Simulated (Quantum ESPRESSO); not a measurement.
## Worked example: self-consistent single point of PtAs2 (Pa-3, 12 atoms in the cell) in Quantum ESPRESSO

Level of theory: LDA (PZ), GBRV 1.5 ultrasoft (LDA) pseudopotentials (plane waves; Quantum ESPRESSO 7.5).

This input was run:

```fortran
&control
   calculation = 'scf',
   prefix = 'scf',
   outdir = './out',
   pseudo_dir = './',
   tprnfor = .true.,
   tstress = .true.,
/
&system
   ibrav = 1,
   celldm(1) = 11.1124399896,
   nat = 12,
   ntyp = 2,
   ecutwfc = 40,
   ecutrho = 320,
   occupations = 'smearing',
   smearing = 'gauss',
   degauss = 0.00147,
/
&electrons
   conv_thr = 1.0d-10,
/
ATOMIC_SPECIES
As    74.9216  as_lda_v1.uspp.F.UPF
Pt   195.0840  pt_lda_v1.4.uspp.F.UPF
ATOMIC_POSITIONS angstrom
As    3.6282376500    5.1924373500    0.6880126500
As    0.6880126500    3.6282376500    5.1924373500
As    3.6282376500    3.6282376500    3.6282376500
As    2.2522123500    2.2522123500    2.2522123500
As    5.1924373500    0.6880126500    3.6282376500
As    5.1924373500    2.2522123500    0.6880126500
As    0.6880126500    5.1924373500    2.2522123500
As    2.2522123500    0.6880126500    5.1924373500
Pt    0.0000000000    2.9402250000    2.9402250000
Pt    2.9402250000    0.0000000000    2.9402250000
Pt    0.0000000000    0.0000000000    0.0000000000
Pt    2.9402250000    2.9402250000    0.0000000000
K_POINTS automatic
3 3 3  0 0 0
```

Output, abridged:

```
     G-vector sticks info
     --------------------
     sticks:   dense  smooth     PW     G-vecs:    dense   smooth      PW
     Sum        3149    1581    437               132451    46897    6859

     bravais-lattice index     =            1
     lattice parameter (alat)  =      11.1124  a.u.
     unit-cell volume          =    1372.2343 (a.u.)^3
     number of atoms/cell      =           12
     number of atomic types    =            2
     number of electrons       =       104.00
     number of Kohn-Sham states=           62
     kinetic-energy cutoff     =      40.0000  Ry
     charge density cutoff     =     320.0000  Ry
     scf convergence threshold =      1.0E-10
     mixing beta               =       0.7000
     number of iterations used =            8  plain     mixing
     Exchange-correlation=  SLA  PZ   NOGX NOGC
                           (   1   1   0   0   0   0   0)

     crystal axes: (cart. coord. in units of alat)
               a(1) = (   1.000000   0.000000   0.000000 )
               a(2) = (   0.000000   1.000000   0.000000 )
               a(3) = (   0.000000   0.000000   1.000000 )

     reciprocal axes: (cart. coord. in units 2 pi/alat)
               b(1) = (  1.000000  0.000000  0.000000 )
               b(2) = (  0.000000  1.000000  0.000000 )
               b(3) = (  0.000000  0.000000  1.000000 )

     ./as_lda_v1.uspp.F.UPF
     Pseudo is Ultrasoft + core correction, Zval =  5.0
     Using radial grid of  875 points,  6 beta functions with:
     Q(r) pseudized with  8 coefficients,  rinner =    1.300   1.300   1.300
                                                       1.300   1.300

     ./pt_lda_v1.4.uspp.F.UPF
     Pseudo is Ultrasoft + core correction, Zval = 16.0
     Using radial grid of  985 points,  6 beta functions with:
     Q(r) pseudized with  8 coefficients,  rinner =    1.300   1.300   1.300
                                                       1.300   1.300

     atomic species   valence    mass     pseudopotential
     As                5.00    74.92160     As( 1.00)
     Pt               16.00   195.08400     Pt( 1.00)

     24 Sym. Ops., with inversion, found (18 have fractional translation)

   Cartesian axes

     site n.     atom                  positions (alat units)
         1        As     tau(   1) = (   0.6170000   0.8830000   0.1170000  )
         2        As     tau(   2) = (   0.1170000   0.6170000   0.8830000  )
         3        As     tau(   3) = (   0.6170000   0.6170000   0.6170000  )
         4        As     tau(   4) = (   0.3830000   0.3830000   0.3830000  )
         5        As     tau(   5) = (   0.8830000   0.1170000   0.6170000  )
         6        As     tau(   6) = (   0.8830000   0.3830000   0.1170000  )
         7        As     tau(   7) = (   0.1170000   0.8830000   0.3830000  )
         8        As     tau(   8) = (   0.3830000   0.1170000   0.8830000  )
         9        Pt     tau(   9) = (   0.0000000   0.5000000   0.5000000  )
        10        Pt     tau(  10) = (   0.5000000   0.0000000   0.5000000  )
        11        Pt     tau(  11) = (   0.0000000   0.0000000   0.0000000  )
        12        Pt     tau(  12) = (   0.5000000   0.5000000   0.0000000  )

     number of k points=     4  Gaussian smearing, width (Ry)=  0.0015
                       cart. coord. in units 2pi/alat
        k(    1) = (   0.0000000   0.0000000   0.0000000), wk =   0.0740741
        k(    2) = (   0.0000000   0.0000000   0.3333333), wk =   0.4444444
        k(    3) = (   0.0000000   0.3333333   0.3333333), wk =   0.8888889
        k(    4) = (   0.3333333   0.3333333   0.3333333), wk =   0.5925926

     Dense  grid:   132451 G-vectors     FFT dimensions: (  64,  64,  64)

     Smooth grid:    46897 G-vectors     FFT dimensions: (  48,  48,  48)

     Initial potential from superposition of free atoms

     starting charge     101.9983, renormalised to     104.0000

     negative rho (up, down):  7.127E-01 0.000E+00

     Self-consistent Calculation

     iteration #  1     ecut=    40.00 Ry     beta= 0.70
     Davidson diagonalization with overlap
     ethr =  1.00E-02,  avg # of iterations =  2.0

     negative rho (up, down):  6.337E-01 0.000E+00

     total energy              =   -1156.97451675 Ry
     estimated scf accuracy    <       8.42429547 Ry

     iteration #  2     ecut=    40.00 Ry     beta= 0.70
     Davidson diagonalization with overlap
     ethr =  8.10E-03,  avg # of iterations =  3.0

     negative rho (up, down):  6.640E-01 0.000E+00

     total energy              =   -1159.80118451 Ry
     estimated scf accuracy    <      18.00140181 Ry

     iteration #  3     ecut=    40.00 Ry     beta= 0.70
     Davidson diagonalization with overlap
     ethr =  8.10E-03,  avg # of iterations =  2.0

     negative rho (up, down):  6.607E-01 0.000E+00

     total energy              =   -1161.97504283 Ry
     estimated scf accuracy    <       0.42354171 Ry

   [... 7 blocks of this kind left out ...]

     iteration # 11     ecut=    40.00 Ry     beta= 0.70
     Davidson diagonalization with overlap
     ethr =  1.25E-11,  avg # of iterations =  2.5

     negative rho (up, down):  6.634E-01 0.000E+00

     total energy              =   -1162.12313953 Ry
     estimated scf accuracy    <          9.6E-09 Ry

     iteration # 12     ecut=    40.00 Ry     beta= 0.70
     Davidson diagonalization with overlap
     ethr =  9.28E-12,  avg # of iterations =  2.0

     negative rho (up, down):  6.634E-01 0.000E+00

     End of self-consistent calculation

          k = 0.0000 0.0000 0.0000 (  5887 PWs)   bands (ev):

   -40.6699 -40.6699 -40.6699 -40.6679 -40.6679 -40.6672 -40.6672 -40.6672
   -40.5324 -40.5316 -40.5316 -40.5316  -1.7470   0.4194   0.4194   0.4194
     2.7450   2.7450   2.7450   4.2615   6.1773   6.1773   6.1773   7.0476
     7.0476   7.0476   7.4278   7.4278   7.9618   7.9618   7.9618   8.4778
     8.4778   8.4778   8.9678   8.9678   8.9678   9.2946   9.2946   9.3450
     9.3450   9.4286   9.4847   9.4847   9.4847  10.4430  10.4627  10.4627
    10.4627  11.9742  11.9742  11.9742  13.8052  13.8052  13.8052  14.5015
    17.2637  17.2637  17.2637  17.8020  17.8020  18.6338

          k = 0.0000 0.0000 0.3333 (  5874 PWs)   bands (ev):

   -40.6695 -40.6695 -40.6694 -40.6684 -40.6677 -40.6677 -40.6677 -40.6674
   -40.5322 -40.5318 -40.5316 -40.5316  -1.3063  -0.2301   0.6164   0.6291
     2.6020   2.7058   2.7147   3.3169   6.1963   6.4301   6.5582   6.5750
     6.9708   7.2818   7.3086   7.4504   7.4591   7.8501   7.9389   7.9699
     8.4252   8.7405   8.7748   8.9154   9.1113   9.2419   9.2445   9.3716
     9.5073   9.6569   9.6935   9.7595  10.3322  10.4313  10.8129  10.9397
    11.5625  11.6857  12.0931  12.7177  14.1256  14.1450  14.1710  15.2493
    15.7289  16.5405  16.7893  17.1393  17.2968  17.3042

   [... 2 blocks of this kind left out ...]

     the Fermi energy is    13.2365 ev

!    total energy              =   -1162.12313953 Ry
     estimated scf accuracy    <          1.7E-11 Ry
     smearing contrib. (-TS)   =      -0.00000000 Ry
     internal energy E=F+TS    =   -1162.12313953 Ry

     The total energy is F=E-TS. E is the sum of the following terms:
     one-electron contribution =    -254.36292240 Ry
     hartree contribution      =     191.64775949 Ry
     xc contribution           =    -477.15637594 Ry
     ewald contribution        =    -622.25160069 Ry

     convergence has been achieved in  12 iterations

     negative rho (up, down):  6.634E-01 0.000E+00

     Forces acting on atoms (cartesian axes, Ry/au):

     atom    1 type  1   force =    -0.00015474    0.00015474   -0.00015474
     atom    2 type  1   force =    -0.00015474   -0.00015474    0.00015474
     atom    3 type  1   force =    -0.00015474   -0.00015474   -0.00015474
     atom    4 type  1   force =     0.00015474    0.00015474    0.00015474
     atom    5 type  1   force =     0.00015474   -0.00015474   -0.00015474
     atom    6 type  1   force =     0.00015474    0.00015474   -0.00015474
     atom    7 type  1   force =    -0.00015474    0.00015474    0.00015474
     atom    8 type  1   force =     0.00015474   -0.00015474    0.00015474
     atom    9 type  2   force =     0.00000000    0.00000000    0.00000000
     atom   10 type  2   force =     0.00000000   -0.00000000    0.00000000
     atom   11 type  2   force =    -0.00000000    0.00000000    0.00000000
     atom   12 type  2   force =     0.00000000    0.00000000    0.00000000

     Total force =     0.000758     Total SCF correction =     0.000002

     negative rho (up, down):  6.634E-01 0.000E+00
          total   stress  (Ry/bohr**3)                   (kbar)     P=       65.24
   0.00044348   0.00000000   0.00000000           65.24        0.00        0.00
   0.00000000   0.00044348   0.00000000            0.00       65.24        0.00
   0.00000000   0.00000000   0.00044348            0.00        0.00       65.24

   JOB DONE.
```

The run converged in 12 iterations.

The starting cell has typed, rounded lattice constants, without a prior relaxation at this level. Its lattice was rescaled by a random factor within 2.5 % of one. With a pressure of about 7 GPa the cell is away from its equilibrium volume at this level.

Cost on one core of a shared machine: roughly 50 s.
